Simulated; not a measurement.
Related cells compared by their work function (top / bottom face where they differ).

Cell A: a slab of Ti (hcp, P6₃/mmc) cut along (0001), 63 atoms, hexagonal cell of 8.82 Å (67.4 Å²), symmetry P3m1 within 0.02 Å, 13.2 Å thick under 16 Å of vacuum, in-plane vectors held at the crystal's; planes from bottom to top: Ti9 × 6 | Cl9; added, foreign or displaced atoms, above the top plane: nine times Cl bound to 3 Ti at 2.41 Å; spin state with PBE: run without spin, k-point mesh 5×5×1.
```
Ti6Cl
1.0
    8.81956     0.00000     0.00000
    4.40978     7.63796     0.00000
    0.00000     0.00000    29.57188
Ti Cl
54 9
Direct
  0.88889   0.22222   0.27580
  0.22222   0.22222   0.27580
  0.55556   0.22222   0.27580
  0.88889   0.55556   0.27580
  0.22222   0.55556   0.27580
  0.55556   0.55556   0.27580
  0.88889   0.88889   0.27580
  0.22222   0.88889   0.27580
  0.55556   0.88889   0.27580
  0.00000   0.00000   0.34941
  0.33333   0.00000   0.34941
  0.66667   0.00000   0.34941
  0.00000   0.33333   0.34941
  0.33333   0.33333   0.34941
  0.66667   0.33333   0.34941
  0.00000   0.66667   0.34941
  0.33333   0.66667   0.34941
  0.66667   0.66667   0.34941
  0.88889   0.22222   0.42987
  0.22222   0.22222   0.42987
  0.55556   0.22222   0.42987
  0.88889   0.55556   0.42987
  0.22222   0.55556   0.42987
  0.55556   0.55556   0.42987
  0.88889   0.88889   0.42987
  0.22222   0.88889   0.42987
  0.55556   0.88889   0.42987
  0.00000   0.00000   0.50815
  0.33333   0.00000   0.50815
  0.66667   0.00000   0.50815
  0.00000   0.33333   0.50815
  0.33333   0.33333   0.50815
  0.66667   0.33333   0.50815
  0.00000   0.66667   0.50815
  0.33333   0.66667   0.50815
  0.66667   0.66667   0.50815
  0.88889   0.22222   0.58766
  0.22222   0.22222   0.58766
  0.55556   0.22222   0.58766
  0.88889   0.55556   0.58766
  0.22222   0.55556   0.58766
  0.55556   0.55556   0.58766
  0.88889   0.88889   0.58766
  0.22222   0.88889   0.58766
  0.55556   0.88889   0.58766
  0.00000   0.00000   0.66409
  0.33333   0.00000   0.66409
  0.66667   0.00000   0.66409
  0.00000   0.33333   0.66409
  0.33333   0.33333   0.66409
  0.66667   0.33333   0.66409
  0.00000   0.66667   0.66409
  0.33333   0.66667   0.66409
  0.66667   0.66667   0.66409
  0.11111   0.11111   0.72214
  0.44444   0.11111   0.72214
  0.77778   0.11111   0.72214
  0.11111   0.44444   0.72214
  0.44444   0.44444   0.72214
  0.77778   0.44444   0.72214
  0.11111   0.77778   0.72214
  0.44444   0.77778   0.72214
  0.77778   0.77778   0.72214
```

Cell B: a slab of Ti (hcp, P6₃/mmc) cut along (0001), 63 atoms, hexagonal cell of 8.82 Å (67.4 Å²), symmetry Cm within 0.02 Å, 13.3 Å thick under 16 Å of vacuum, in-plane vectors held at the crystal's; planes from bottom to top: Ti9 × 6 | O3 | Cl6; added, foreign or displaced atoms, above the top plane: three times O bound to 3 Ti at 1.89–1.95 Å; three times Cl bound to 3 Ti at 2.43–2.48 Å; three times Cl bound to 3 Ti at 2.43–2.46 Å; spin state with PBE: run without spin, k-point mesh 5×5×1.
```
CELL_PARAMETERS angstrom
      8.81956     0.00000     0.00000
      4.40978     7.63796     0.00000
      0.00000     0.00000    29.57188
ATOMIC_POSITIONS crystal
  Ti 0.88858 0.22283 0.27477
  Ti 0.22192 0.22283 0.27477
  Ti 0.55525 0.22283 0.27477
  Ti 0.88843 0.55648 0.27495
  Ti 0.22176 0.55648 0.27495
  Ti 0.55510 0.55648 0.27495
  Ti 0.88856 0.88955 0.27485
  Ti 0.22189 0.88955 0.27485
  Ti 0.55523 0.88955 0.27485
  Ti 0.99962 0.00077 0.34844
  Ti 0.33295 0.00077 0.34844
  Ti 0.66628 0.00077 0.34844
  Ti 0.99973 0.33386 0.34837
  Ti 0.33307 0.33386 0.34837
  Ti 0.66640 0.33386 0.34837
  Ti 0.99949 0.66769 0.34855
  Ti 0.33282 0.66769 0.34855
  Ti 0.66615 0.66769 0.34855
  Ti 0.88868 0.22264 0.42887
  Ti 0.22201 0.22264 0.42887
  Ti 0.55535 0.22264 0.42887
  Ti 0.88848 0.55638 0.42906
  Ti 0.22181 0.55638 0.42906
  Ti 0.55514 0.55638 0.42906
  Ti 0.88864 0.88938 0.42906
  Ti 0.22198 0.88938 0.42906
  Ti 0.55531 0.88938 0.42906
  Ti 0.00046 0.99909 0.50737
  Ti 0.33379 0.99909 0.50737
  Ti 0.66712 0.99909 0.50737
  Ti 0.99920 0.33494 0.50656
  Ti 0.33253 0.33494 0.50656
  Ti 0.66586 0.33494 0.50656
  Ti 0.00018 0.66630 0.50735
  Ti 0.33352 0.66630 0.50735
  Ti 0.66685 0.66630 0.50735
  Ti 0.88964 0.22073 0.58544
  Ti 0.22297 0.22073 0.58544
  Ti 0.55630 0.22073 0.58544
  Ti 0.88762 0.55809 0.58791
  Ti 0.22095 0.55809 0.58791
  Ti 0.55429 0.55809 0.58791
  Ti 0.89019 0.88628 0.58683
  Ti 0.22353 0.88628 0.58683
  Ti 0.55686 0.88628 0.58683
  Ti 0.99464 0.01072 0.66595
  Ti 0.32798 0.01072 0.66595
  Ti 0.66131 0.01072 0.66595
  Ti 0.00254 0.32825 0.66285
  Ti 0.33587 0.32825 0.66285
  Ti 0.66921 0.32825 0.66285
  Ti 0.00080 0.66506 0.66599
  Ti 0.33414 0.66506 0.66599
  Ti 0.66747 0.66506 0.66599
  O  0.11195 0.10942 0.69674
  O  0.44529 0.10942 0.69674
  O  0.77862 0.10942 0.69674
  Cl 0.11966 0.42735 0.72309
  Cl 0.45299 0.42735 0.72309
  Cl 0.78633 0.42735 0.72309
  Cl 0.10624 0.78752 0.72462
  Cl 0.43957 0.78752 0.72462
  Cl 0.77290 0.78752 0.72462
```

Cell C: a slab of composition Ti54Cl3O9 built on Ti (hcp, P6₃/mmc) (0001), with 45 atoms on that crystal's sites, 66 atoms, hexagonal cell of 8.82 Å (67.4 Å²), symmetry Cm within 0.02 Å, 15.5 Å thick under 15 Å of vacuum, in-plane vectors held at the crystal's; planes from bottom to top: Ti9 × 5 | Ti6 | O9 | Ti3 | Cl3; foreign atoms: three times O bound to 3 Ti at 1.79–2.04 Å; three times O bound to 3 Ti at 1.91–2.00 Å; three times O bound to 3 Ti at 1.91 Å; three times Cl bound to 2 Ti at 2.38 Å; spin state with PBE: run without spin, k-point mesh 5×5×1.
```xyz
66
Lattice="8.8196 0.0000 0.0000 4.4098 7.6380 0.0000 0.0000 0.0000 30.4700" Properties=species:S:1:pos:R:3 pbc="T T T"
Ti     8.8196     1.9137     7.9379
Ti     2.9399     1.9137     7.9379
Ti     5.8797     1.9137     7.9379
Ti    10.2895     4.4501     7.9253
Ti     4.4098     4.4501     7.9253
Ti     7.3496     4.4501     7.9253
Ti    11.7594     6.9997     7.9263
Ti     5.8797     6.9997     7.9263
Ti     8.8196     6.9997     7.9263
Ti     0.0000     0.2109    10.1016
Ti     2.9399     0.2109    10.1016
Ti     5.8797     0.2109    10.1016
Ti     1.4699     2.7582    10.1179
Ti     4.4098     2.7582    10.1179
Ti     7.3496     2.7582    10.1179
Ti     2.9399     5.3003    10.0956
Ti     5.8797     5.3003    10.0956
Ti     8.8196     5.3003    10.0956
Ti     8.8196     1.9201    12.4998
Ti     2.9399     1.9201    12.4998
Ti     5.8797     1.9201    12.4998
Ti    10.2895     4.4417    12.4748
Ti     4.4098     4.4417    12.4748
Ti     7.3496     4.4417    12.4748
Ti    11.7594     7.0108    12.4798
Ti     5.8797     7.0108    12.4798
Ti     8.8196     7.0108    12.4798
Ti     0.0000     0.2358    14.8042
Ti     2.9399     0.2358    14.8042
Ti     5.8797     0.2358    14.8042
Ti     1.4699     2.7190    14.9041
Ti     4.4098     2.7190    14.9041
Ti     7.3496     2.7190    14.9041
Ti     2.9399     5.3000    14.7665
Ti     5.8797     5.3000    14.7665
Ti     8.8196     5.3000    14.7665
Ti     8.8196     1.9025    17.1781
Ti     2.9399     1.9025    17.1781
Ti     5.8797     1.9025    17.1781
Ti    10.2895     4.5026    17.0427
Ti     4.4098     4.5026    17.0427
Ti     7.3496     4.5026    17.0427
Ti    11.7594     6.9848    17.0563
Ti     5.8797     6.9848    17.0563
Ti     8.8196     6.9848    17.0563
Ti     0.0000    -0.4283    19.4813
Ti     2.9399    -0.4283    19.4813
Ti     5.8797    -0.4283    19.4813
Ti     1.4699     1.9021    21.6304
Ti     4.4098     1.9021    21.6304
Ti     7.3496     1.9021    21.6304
Ti     2.9399     4.4581    19.6257
Ti     5.8797     4.4581    19.6257
Ti     8.8196     4.4581    19.6257
O      1.4699     0.4353    20.6000
O      4.4098     0.4353    20.6000
O      7.3496     0.4353    20.6000
O      2.9399     3.0334    20.8912
O      5.8797     3.0334    20.8912
O      8.8196     3.0334    20.8912
O      4.4098     5.4786    20.2878
O      7.3496     5.4786    20.2878
O     10.2895     5.4786    20.2878
Cl     2.9399     1.4554    23.4468
Cl     5.8797     1.4554    23.4468
Cl     8.8196     1.4554    23.4468
```

All numbers come from an electronic-structure code, plane waves with PAW, the program's default PAW set, cutoff 420 eV, 500 eV for r2SCAN. The structures are at rest with PBE, within the held lattices; other levels are single points on them. Neutral cells; Fermi-Dirac smearing of at most 0.10 eV in the solids, energies taken to zero width. The lattices are those relaxed with PBE or held as stated, so at other levels the solids can be strained, which adds to the spread. Larger cells are relaxed from a start prepared with the learned potential CHGNet, on a coarser mesh till forces fall under 0.03 eV/Å, which some starts already meet. The structures are the rest points that the relaxations reached, not proven lowest. No correction for cell size. A dispersion term ran beside these levels; it doesn't touch the electrons. Vacuum level less Fermi level; the slabs are metallic.

Problem. Predict the work function (top / bottom face where they differ) (eV) of each cell with PBE.

Solution. 
| cell | PBE |
|---|---|
| A | 4.13 / 4.39 |
| B | 4.81 / 4.39 |
| C | 4.29 / 4.39 |

With PBE the top face's value is lowest for A and highest for B.

Problem. And at the other levels?

Solution. 
```tsv
system	r2SCAN
A	4.21 / 4.51
B	4.93 / 4.51
C	4.33 / 4.51
```

With r2SCAN the top face's value is lowest for A and highest for B.
